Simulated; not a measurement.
Parameter sweep on a (001) slab of ZrC (cut from a parent of space group no. 225; 8 atoms in the cell)

```xyz
8
Lattice="3.3988 0.0000 0.0000 -3.3988 3.3988 0.0000 0.0000 0.0000 19.0693" Properties=species:S:1:pos:R:3 pbc="T T T"
C     -1.6994     1.6994     8.3564
C      0.0000     0.0000     6.0000
C     -1.6994     1.6994    13.0693
C      0.0000     0.0000    10.7128
Zr     0.0000     0.0000     8.3564
Zr    -1.6994     1.6994     6.0000
Zr     0.0000     0.0000    13.0693
Zr    -1.6994     1.6994    10.7128
```

Base run A: PBE, self-consistent single point.

Its settings: kpoints.mp_grid.grid = 11 11 1; hamiltonian.xc = pbe; hamiltonian.pseudopotentials = {kind: paw} (the program's default PAW files); scf.occupations.method = fermi_dirac; scf.occupations.width = 0.1 eV.

The starting cell comes from a database of computed structures (which also holds hypothetical and non-ambient phases and stackings), without a prior relaxation at this level. The slab is cut from that crystal, and its faces are unrelaxed. Its lattice was rescaled in the plane by a random factor within 2.5 % of one. Spin polarisation is off, though cut faces can carry moments; the slab shows no gap. In the base run, forces exceed 1 eV/Å.

ΔF is the free energy per atom less that of run A. 

```csv
run,"scf.mixing.algorithm, scf.mixing.ndim",ΔF (meV/atom),largest force (eV/Å),iterations
A,"default (the program chose MSR1), default",0.00,1.371,7
B,"anderson, default",0.00,1.371,7
C,"anderson, 3",0.00,1.371,9
D,"broyden, default",0.00,1.371,7
E,"broyden, 3",0.00,1.371,8
F,"msr1, default",0.00,1.371,7
```

Runs B, C, D, E, F ended on the same solution as A (within 1 meV/atom).

Left out of this page: 1 run of the series stopped by limits of time or memory.

Keys are those of the program.
